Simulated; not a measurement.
# Thickness series in AlAs

Take AlAs in the wurtzite structure (space group P6_3mc, No. 186; a model cell, its experimental status unchecked) as the base.

```
AlAs
1.0
    4.00346     0.00000     0.00000
   -2.00173     3.46710     0.00000
    0.00000     0.00000     6.58077
Al As
2 2
Direct
  0.66667   0.33333   0.99984
  0.33333   0.66667   0.49984
  0.66667   0.33333   0.62536
  0.33333   0.66667   0.12536
```

Cartesian axes are those of the cell as printed.

Free-standing slabs (4 atom(s) a layer) normal to the y axis with 15 Å of vacuum; in-plane cell held at bulk.

Method: PBEsol, no SOC.

Computed cases, in order: 1 layer; 2 layers; 3 layers; 4 layers.

Problem. Between which two neighbouring cases does the gap turn between direct and indirect?

Solution. Between 1 layer (2.44 eV, direct at Γ) and 2 layers (1.53 eV, indirect, Γ → k = (-1/2, 0.200, 0) in the run's primitive reciprocal basis). The whole series: 1 layer: 2.44 eV, direct at Γ; 2 layers: 1.53 eV, indirect, Γ → k = (-1/2, 0.200, 0) in the run's primitive reciprocal basis; 3 layers: 1.49 eV, indirect, Γ → X–U (67 % along); 4 layers: 1.41 eV, indirect, Γ → X–U (67 % along).

No phonon test of stability was made. This is not the structure that AlAs has at room temperature and ambient pressure. k-point labels follow each cell's own Brillouin zone.
